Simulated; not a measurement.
A structure of Bi2Se3 on Bi2Se3 off equilibrium:

```xyz
10
Lattice="4.1256 0.0000 0.0000 -2.0628 3.5728 0.0000 0.0000 0.0000 35.9000" Properties=species:S:1:pos:R:3 pbc="T T T"
Se     0.0000     2.3819     9.0000
Bi     2.0628     1.1909    10.7000
Se     0.0000     0.0000    12.7000
Bi     0.0000     2.3819    14.7000
Se     2.0628     1.1909    16.4000
Se     2.0628     1.1909    19.5000
Bi     0.0000     2.3819    21.2000
Se     0.0000     0.0000    23.2000
Bi     2.0628     1.1909    25.2000
Se     0.0000     2.3819    26.9000
```

Calculation: PBE (plane waves to 420 eV, PAW). Spin–orbit coupling is left out. Its k-point mesh 9×9×1, Fermi–Dirac width 0.01 eV. A dipole correction is on.

What forces act on the atoms (eV/Å, in the order given)?


```tsv
atom	Fx	Fy	Fz
Se1	0.000	0.000	0.714
Bi2	0.000	0.000	-0.571
Se3	0.000	0.000	0.019
Bi4	0.000	0.000	0.318
Se5	0.000	0.000	-0.906
Se6	0.000	0.000	0.905
Bi7	0.000	0.000	-0.317
Se8	0.000	0.000	-0.019
Bi9	0.000	0.000	0.571
Se10	0.000	0.000	-0.714
```
